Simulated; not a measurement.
Subject: the energy of the planar defects of cell A: its excess over the perfect crystal divided by two times its cross-section, so a mean of the two. Reaction: 32 SiC (3C, zinc blende) → cell A.

Cell A: a periodic cell of SiC (3C, zinc blende, F-43m) with two planar defects parallel to (110), composition Si32C32, 27.1 Å² in cross-section and 24.9 Å long, its in-plane vectors held at the host's; spin state with PBE: run without spin, k-point mesh 5×4×1.
```xyz
64
Lattice="4.3797 0.0000 0.0000 0.0000 6.1939 0.0000 0.0000 0.0000 24.9373" Properties=species:S:1:pos:R:3 pbc="T T T"
Si     1.3047     0.0000     1.5666
C      0.2089     0.0000     0.0211
Si     3.4946     1.5485    -0.0080
C      2.3988     1.5485     1.5375
Si     1.3077     0.0000     4.6849
C      0.2070     0.0000     3.1253
Si     3.4941     1.5485     3.0817
C      2.3960     1.5485     4.6035
C      0.8889     0.0000     7.7517
C      0.2060     0.0000     6.2756
Si     3.4841     1.5485     6.1362
Si     1.9905     1.5485     7.8910
C      0.8879     0.0000    10.9020
Si    -0.2128     0.0000     9.3424
C      3.0787     1.5485     9.4237
Si     1.9805     1.5485    10.9456
C      0.8860     0.0000    14.0062
Si    -0.2098     0.0000    12.4606
C      3.0759     1.5485    12.4897
Si     1.9801     1.5485    14.0352
C      0.8888     0.0000    17.0721
Si    -0.2093     0.0000    15.5503
C      3.0778     1.5485    15.5939
Si     1.9771     1.5485    17.1535
Si     1.2943     0.0000    20.3597
Si    -0.1993     0.0000    18.6048
C      3.0788     1.5485    18.7442
C      2.3959     1.5485    20.2203
Si     1.3043     0.0000    23.4142
C      0.2061     0.0000    21.8924
Si     3.4976     1.5485    21.8110
C      2.3969     1.5485    23.3706
Si     1.3047     3.0969     1.5666
C      0.2089     3.0969     0.0211
Si     3.4946     4.6454    -0.0080
C      2.3988     4.6454     1.5375
Si     1.3077     3.0969     4.6849
C      0.2070     3.0969     3.1253
Si     3.4941     4.6454     3.0817
C      2.3960     4.6454     4.6035
C      0.8889     3.0969     7.7517
C      0.2060     3.0969     6.2756
Si     3.4841     4.6454     6.1362
Si     1.9905     4.6454     7.8910
C      0.8879     3.0969    10.9020
Si    -0.2128     3.0969     9.3424
C      3.0787     4.6454     9.4237
Si     1.9805     4.6454    10.9456
C      0.8860     3.0969    14.0062
Si    -0.2098     3.0969    12.4606
C      3.0759     4.6454    12.4897
Si     1.9801     4.6454    14.0352
C      0.8888     3.0969    17.0721
Si    -0.2093     3.0969    15.5503
C      3.0778     4.6454    15.5939
Si     1.9771     4.6454    17.1535
Si     1.2943     3.0969    20.3597
Si    -0.1993     3.0969    18.6048
C      3.0788     4.6454    18.7442
C      2.3959     4.6454    20.2203
Si     1.3043     3.0969    23.4142
C      0.2061     3.0969    21.8924
Si     3.4976     4.6454    21.8110
C      2.3969     4.6454    23.3706
```

Reference: SiC (3C, zinc blende, F-43m), 4 atoms in the cell, the relaxed perfect crystal repeated, atoms not moved again, k-point mesh 5×4×14 on the run's own vectors.

All numbers come from an electronic-structure code, plane waves with PAW, the program's default PAW set, cutoff 420 eV, 500 eV for r2SCAN. The structures are at rest with PBE, within the held lattices; other levels are single points on them. HSE06 runs on coarser k-point meshes, mended by the PBE difference between the two meshes. Neutral cells; Fermi-Dirac smearing of at most 0.05 eV in the solids, energies taken to zero width. The lattices are those relaxed with PBE, so at other levels the solids can be strained, which adds to the spread. Larger cells are relaxed from a start prepared with the learned potential CHGNet, on a coarser mesh till forces fall under 0.03 eV/Å, which some starts already meet. A dispersion term (D3(BJ), or D4 for r2SCAN) was computed beside these levels and is taken off wherever the name lacks it. Static lattices, no vibrational contributions. The structures are the rest points that the relaxations reached, not proven lowest. No correction for cell size. The meshes may leave some tens of mJ/m² unsettled. Cell A has symmetry Pnnm within 0.02 Å and got no random move, so less symmetric positions, which may lie lower, weren't tried. Values are rounded to 10 mJ/m².

### Question
Predict the value from HSE06.

### Answer
2130 mJ/m², for 32 SiC (3C, zinc blende) → cell A.

### Question
What do the other levels give, and how wide is the spread?

### Answer
| Functional | value (mJ/m²) | less HSE06 |
|---|---|---|
| PBE | 1980 | -150 |
| r2SCAN | 2220 | 90 |

The levels shown span 240 mJ/m², from PBE (1980) to r2SCAN (2220).
